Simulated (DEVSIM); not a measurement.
Structure: Si/Ge n-p heterojunction, at 300 K.

```csv
layer (left to right),material,thickness (μm),Nd (cm⁻³),Na (cm⁻³),τn (s),τp (s)
1,Si,0.450,9.9e17,-,0.0004,0.0004
2,Ge,0.150,-,5.1e16,0.0004,0.0004
```

Left contact: ohmic. Right contact: ohmic. Voltage is applied to the left contact. Recombination: SRH at mid-gap, radiative, Auger. Mobility is μmin + (μ − μmin)/(1 + (N/Nref)^α).

Constants are typed, rounded textbook-type inputs, not results; the design itself was drawn at random and stands for no fabricated device. Values at 300 K.

```csv
parameter,Si,Ge
gap (eV),1.124,0.664
affinity (eV),4.05,4
permittivity,11.7,16
Nc (cm⁻³),2.86e19,1.04e19
Nv (cm⁻³),3.1e19,6e18
μn (cm²/Vs),1417,3900
μp (cm²/Vs),470,1900
"μn,min",52,150
"μp,min",45,100
"Nref,n",9.7e16,2.6e17
"Nref,p",2.2e17,4e17
αn,0.68,0.56
αp,0.72,0.6
B (cm³/s),4.7e-15,6.4e-14
Cn (cm⁶/s),2.8e-31,1e-31
Cp (cm⁶/s),9.9e-32,1e-31
```

Model (solved in DEVSIM): 1D drift-diffusion, Boltzmann statistics, complete ionisation; no tunnelling, impact ionisation, image-force lowering or self-heating. Band offsets follow the typed affinities; no thermionic-emission limit at abrupt steps, no polarisation charge.

The thickness of layer 2 was swept, all else fixed.

```csv
thickness of layer 2 (μm),dark forward voltage at 100 A/cm² (V),largest field in the device at zero bias (V/cm)
0.03,0.158,150000
0.052,0.176,110000
0.09,0.206,87000
0.15,0.235,84000
0.26,0.256,84000
0.45,0.274,84000
0.75,0.289,84000
```

From the first row to the last the dark forward voltage at 100 A/cm² goes from 0.158 to 0.289. From the first row to the last the largest field in the device at zero bias goes from 150000 to 84000.
